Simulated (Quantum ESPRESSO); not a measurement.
## Convergence test for Sb (P-1, 14 atoms in the cell)

```
CELL_PARAMETERS angstrom
      6.84618     0.00000     0.00000
     -1.88759     8.43160     0.00000
     -0.32993    -3.74708     8.03604
ATOMIC_POSITIONS crystal
  Sb 0.00000 0.00000 0.00000
  Sb 0.00000 0.50000 0.00000
  Sb 0.50000 0.50000 0.50000
  Sb 0.50000 0.00000 0.50000
  Sb 0.22572 0.74860 0.61388
  Sb 0.77428 0.25140 0.38612
  Sb 0.69177 0.64806 0.86825
  Sb 0.30823 0.35194 0.13175
  Sb 0.17307 0.15007 0.38663
  Sb 0.82693 0.84993 0.61337
  Sb 0.81505 0.80931 0.25422
  Sb 0.18495 0.19069 0.74578
  Sb 0.34021 0.80904 0.95781
  Sb 0.65979 0.19096 0.04219
```

Computed with LDA (PZ), PSlibrary ultrasoft (LDA) pseudopotentials (plane waves; Quantum ESPRESSO 7.5).

The starting cell comes from a database of computed structures (which also holds hypothetical and non-ambient phases and stackings), without a prior relaxation at this level. In the base run, with a pressure of about -3 GPa the cell is away from its equilibrium volume at this level.

Held fixed: ecutwfc = 30 Ry; ecutrho = 180 Ry; occupations = smearing; smearing = mp; degauss = 0.0073499 Ry; potentials = {Sb: Sb.pz-n-rrkjus_psl.1.0.0.UPF}; conv_thr = 1e-10 Ry.

ΔF is the free energy per atom less that of the last row (automatic 7 6 6 0 0 0).

The series runs over K_POINTS = automatic 1 1 1 0 0 0; automatic 2 1 1 0 0 0; automatic 2 2 2 0 0 0; automatic 3 2 2 0 0 0; automatic 3 3 3 0 0 0; automatic 4 3 3 0 0 0; automatic 4 4 4 0 0 0; automatic 5 4 4 0 0 0; automatic 6 5 5 0 0 0; automatic 7 6 6 0 0 0.

Q: From which setting on does the pressure stay within 0.1 GPa of the last one?

A: From K_POINTS = automatic 4 3 3 0 0 0 on; the one before it is off by 0.13 GPa. The value it settles on is -3.63 GPa at this level of theory and with the other settings as held.

Q: From which setting on does the largest force stay within 0.02 eV/Å of the last one?

A: From K_POINTS = automatic 6 5 5 0 0 0 on; the one before it is off by 0.031 eV/Å. Only the last setting checks this, so the series should go further.

| K_POINTS | ΔF (meV/atom) | pressure (GPa) | largest force (eV/Å) | k-points | plane waves |
|---|---|---|---|---|---|
| automatic 1 1 1 0 0 0 | -103.1 | -4.54 | 0.601 | 1 | 8679 |
| automatic 2 1 1 0 0 0 | 10.7 | -3.06 | 0.564 | 2 | 8702 |
| automatic 2 2 2 0 0 0 | -28.6 | -3.77 | 0.299 | 8 | 8706 |
| automatic 3 2 2 0 0 0 | 0.10 | -3.67 | 0.440 | 8 | 8706 |
| automatic 3 3 3 0 0 0 | 12.3 | -3.49 | 0.369 | 14 | 8702 |
| automatic 4 3 3 0 0 0 | 7.4 | -3.61 | 0.390 | 19 | 8702 |
| automatic 4 4 4 0 0 0 | -2.6 | -3.65 | 0.305 | 36 | 8706 |
| automatic 5 4 4 0 0 0 | -0.97 | -3.61 | 0.289 | 42 | 8706 |
| automatic 6 5 5 0 0 0 | -0.94 | -3.65 | 0.322 | 76 | 8710 |
| automatic 7 6 6 0 0 0 | 0.00 | -3.63 | 0.321 | 128 | 8712 |
